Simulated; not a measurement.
Effective masses and thermopower of GaAs under load (space group P6_3mc)

Input:

```yaml
crystal:
  lattice:
    - [4.01138, 0.00000, 0.00000]
    - [-2.00569, 3.47395, 0.00000]
    - [0.00000, 0.00000, 6.36498]
  atoms:
    - { symbol: Ga, position: [0.33333, 0.66667, 0.99765] }
    - { symbol: Ga, position: [0.66667, 0.33333, 0.49765] }
    - { symbol: As, position: [0.33333, 0.66667, 0.37735] }
    - { symbol: As, position: [0.66667, 0.33333, 0.87735] }
```

Computed with r2SCAN with spin-orbit coupling, rigid bands (plane waves, PAW). Condition of this run: uniaxial stress along c of 4.8 GPa (compression positive) (the target of the relaxation). Cell: cell and atoms relaxed with PBEsol, then loaded as said.

| Item | Result |
|---|---|
| band gap | 0.60 eV |
| electron conductivity mass (300 K, dilute) | 0.104 (x), 0.104 (y), 0.99 (z) mₑ |
| hole conductivity mass (300 K, dilute) | 0.66 (x), 0.66 (y), 0.22 (z) mₑ |
| effective density of states N_c (300 K) | 2.5e18 cm⁻³ |
| effective density of states N_v (300 K) | 6.0e18 cm⁻³ |
| density-of-states mass, electrons | 0.22 mₑ |
| density-of-states mass, holes | 0.38 mₑ |
| Seebeck coefficient, n-type 1e19 cm⁻³, 300 K | -123 μV/K |
| Seebeck coefficient, p-type 1e19 cm⁻³, 300 K | 220 μV/K |

Rigid bands; masses and Seebeck coefficients take one relaxation time τ for all states and one kind of carrier; polarons and phonon drag are left out. Geometry: cell and atoms relaxed with PBEsol.
